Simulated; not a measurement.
BN under load (space group P6_3mc), the program with PBE, rigid bands. Condition of this run: biaxial stress in the c plane of 27 GPa (compression positive) (the target of the relaxation). Band gap 4.95 eV, N_c = 1.34e19 cm⁻³ and N_v = 4.69e19 cm⁻³ at 300 K, conductivity masses along x (a = (2.48, 0.00, 0.00) Å; b = (-1.24, 2.15, 0.00) Å; c = (0.00, 0.00, 4.21) Å) of 0.495 mₑ (electrons) and 0.793 mₑ (holes). Take k_BT = 0.02585 eV.

Task: Find the intrinsic carrier density and the intrinsic Fermi level.

Result: n_i = √(N_c N_v) exp(−E_g/2k_BT) = 2.51e19 × exp(−95.74) = 6.6e-23 cm⁻³. The level lies (k_BT/2) ln(N_v/N_c) = 16 meV from mid-gap (positive towards the conduction band). Each 0.1 eV added to the gap lowers n_i by a factor of 6.9.

Task: A film of it is 5 nm thick, with its normal along the direction named. Estimate the confinement energies in an infinite well.

Result: ħ²π²/(2m t²) = 0.376 eV·nm²/(m/mₑ × t²) gives 30.4 meV for electrons and 19.0 meV for holes, so the gap would widen to about 5.00 eV. Finite barriers and nonparabolic bands lower this, and with several valleys or bands the heaviest mass along the normal sets the lowest level, not this average.

Task: What thermal injection velocity √(2k_BT/πm) limits a ballistic channel along the direction named?

Result: 7.65e6 cm/s for electrons and 6.04e6 cm/s for holes, a ratio of √(m_h/m_e) = 1.27, for dilute carriers.

Rigid bands with the computed gap; masses take one relaxation time for all states. Spin-orbit coupling is left out. Geometry: cell and atoms relaxed with PBEsol.
